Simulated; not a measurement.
# A computed series for RbLiZnS2: alloy series

Start from RbLiZnS2 (space group I-4m2, No. 119; a cell from a computed database, its experimental status unchecked).

```yaml
crystal:
  lattice:
    - [-1.97417, 1.97417, 6.71113]
    - [1.97417, -1.97417, 6.71113]
    - [1.97417, 1.97417, -6.71113]
  atoms:
    - { symbol: Rb, position: [0.00000, 0.00000, 0.00000] }
    - { symbol: Li, position: [0.25000, 0.75000, 0.50000] }
    - { symbol: Zn, position: [0.75000, 0.25000, 0.50000] }
    - { symbol: S, position: [0.65104, 0.65104, 0.00000] }
    - { symbol: S, position: [0.34896, 0.34896, 0.00000] }
```

The other end (x = 1) is RbLiGeS$_{2}$ (space group I-4m2, No. 119; a hypothetical phase, not in the database extracts checked): 24.31 Å³/atom, gap zero; this end may not be an ambient phase.

Ge replaces a fraction x of Zn; each row is one arrangement (x, atoms in the cell, starting space group or random), with cell and atoms relaxed. Each cell kept its starting space group, as did the x = 1 end, so distortions that break it were not explored.

Level of theory: PBEsol, no spin-orbit coupling.

Notes on the quantities. mixing energy: to 0.01 eV only: unlike meshes or grids; against an end that may be hypothetical.

```
variant                       mixing energy     density
----------------------------  -------------  ----------
base                                      –  3.52 g/cm³
x(Ge) = 0.5, 10 atoms, C222    0.01 eV/atom  3.26 g/cm³
x(Ge) = 0.5, 10 atoms, Cm      0.00 eV/atom  3.27 g/cm³
x(Ge) = 0.5, 10 atoms, P-4m2   0.03 eV/atom  3.29 g/cm³
```

These are small ordered cells, not random alloys; other orderings at the same x differ. Whether these cells are dynamically stable was not tested. All final runs are without spin polarisation. RbLiGeS2 changed shape or symmetry markedly on relaxing and may have left the parent's structure type. Gaps under 0.05 eV, about the width of the smearing, are given as zero. The zero or small gap of Rb2Li2ZnGeS4 can change with the level of theory.
